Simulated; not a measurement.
# Short convergence ladders for Y (P6_3/mmc, 2 atoms in the cell)

```
Y
1.0
    1.81953    -3.15151     0.00000
    1.81953     3.15151     0.00000
    0.00000     0.00000     5.71281
Y
2
Cartesian
  1.81953   1.05050   1.42820
  1.81953  -1.05050   4.28461
```

Base method: PBE (plane waves, PAW).

Base settings: basis.ecutwfc = 420 eV; kpoints.mp_grid.grid = 10 10 6; hamiltonian.xc = pbe; hamiltonian.pseudopotentials = {kind: paw} (the program's default PAW files); scf.occupations.method = gaussian; scf.occupations.width = 0.1 eV.

The count of work is k-points × plane waves × bands × iterations; it is no time. Core times come from one kind of shared machine, to one figure; runs under 30 s give none.

**The force threshold of a relaxation**

On Y (P-3m1, 2 atoms in the cell): one atom moved by 0.15 angstrom.

In this ladder: relax = atoms.

The mesh stays at the base's, so the ladder's end is converged at best in this setting alone.

Only quantities that move along the ladder and can be compared are tabulated.

```tsv
relax.f_tol	free energy less the last step's (meV/atom)	largest force left (eV/Å)	relaxation steps
0.2 eV/Å	2.44	0.1884	2
0.1 eV/Å	0.00	0.0026	3
0.05 eV/Å	0.00	0.0026	3
0.03 eV/Å	0.00	0.0026	4
0.02 eV/Å	0.00	0.0026	4
0.01 eV/Å	0.00	0.0026	4
0.005 eV/Å	0.00	0.0026	4
0.002 eV/Å	0.00	0.0000	5
0.001 eV/Å	0.00	0.0000	5
```

Coarsest relax.f_tol that holds the free energy within 1 meV/atom of the last step, with all finer ones: 0.1 eV/Å; the step before is off by 2.4 meV/atom.

Coarsest relax.f_tol that holds the largest force left within 0.02 eV/Å of the last step, with all finer ones: 0.1 eV/Å; the step before is off by 0.19 eV/Å.

**The q mesh of the phonons**

In this ladder: kpoints.mp_grid.grid = 12 12 6; phonons.method = dfpt.

Only quantities that move along the ladder and can be compared are tabulated.

Thermal sums run over frequencies interpolated from this q mesh.

```csv
phonons.qmesh,zero-point energy (meV/atom),vibrational free energy at 300 K (meV/atom),core time / last (rough)
1 1 1,13.45,-87.07,0.10
2 2 2,19.42,-55.86,0.3
3 3 3,19.16,-57.14,1
```

Coarsest phonons.qmesh that holds the zero-point energy within 1 meV/atom of the last step, with all finer ones: 2 2 2, at about 0.3 of the last step's time; the step before is off by 5.7 meV/atom.

Coarsest phonons.qmesh that holds the vibrational free energy at 300 K within 2 meV/atom: not settled: the last two steps still differ by 1.3 meV/atom, over half the tolerance, so the ladder does not show it.

**The size of a vacancy's supercell**

On Y (P6_3/mmc, 2 atoms in the cell), and larger cells.

Steps: 1 x 1 x 1 supercell, one Y atom taken out, nothing relaxed; 2 x 1 x 1 supercell, one Y atom taken out, nothing relaxed; and so on, with the mesh thinned in proportion.

Only quantities that move along the ladder and can be compared are tabulated.

| atoms | unrelaxed vacancy energy (eV) | count of work / last | core time / last (rough) |
|---|---|---|---|
| 2 | 1.425 | 0.024 | – |
| 4 | 1.920 | 0.11 | – |
| 8 | 2.219 | 0.12 | – |
| 16 | 2.029 | 0.25 | 0.3 |
| 24 | 1.949 | 1.2 | 2 |
| 36 | 1.896 | 1.0 | 1 |

Smallest size that holds the unrelaxed vacancy energy within 0.1 eV: not settled: the last two steps still differ by 0.052 eV, over half the tolerance, so the ladder does not show it.

On the base run: the starting cell has typed, rounded lattice constants, without a prior relaxation at this level. Its lattice was rescaled by up to half a per cent.

Left out of this page: 1 run of the series stopped by limits of time or memory.

Keys are those of the program.
